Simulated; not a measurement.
Base system: KNbO₃ (space group P4mm, No. 99; a = 3.969 Å, c = 4.067 Å).

Now apply this change: cell and atoms relaxed at a pressure of 10 GPa.

Levels (PAW): PBEsol (420 eV, scalar-relativistic without spin-orbit coupling); PBEsol+SOC (420 eV, with spin-orbit coupling).

The geometry is relaxed with PBEsol.

| Quantity | Result |
|---|---|
| PBEsol smallest direct gap | 2.38 eV |
| PBEsol lowest conduction level above the VBM at special points | Γ 1.63 eV; Z 1.77 eV; X 2.06 eV; R 4.57 eV |
| PBEsol pressure | 10.00 GPa |

Predict the smallest direct gap, lowest conduction level above the VBM at special points and pressure from PBEsol+SOC.

The smallest direct gap falls by 0.025 eV to 2.36 eV; the lowest conduction level above the VBM at special points goes from Γ 1.63 eV; Z 1.77 eV; X 2.06 eV; R 4.57 eV to Γ 1.62 eV; Z 1.77 eV; X 2.06 eV; R 4.55 eV; the pressure stays essentially unchanged (10.00 GPa against 9.99 GPa).

Single points use the geometry relaxed with PBEsol. Differences between runs with and without spin-orbit coupling are approximate. Load acts through the strain it causes; cell and atoms are relaxed under it. Stability against distortions was not tested. Competing high-pressure phases were not computed. This is not the structure that KNbO3 has at room temperature and ambient pressure.
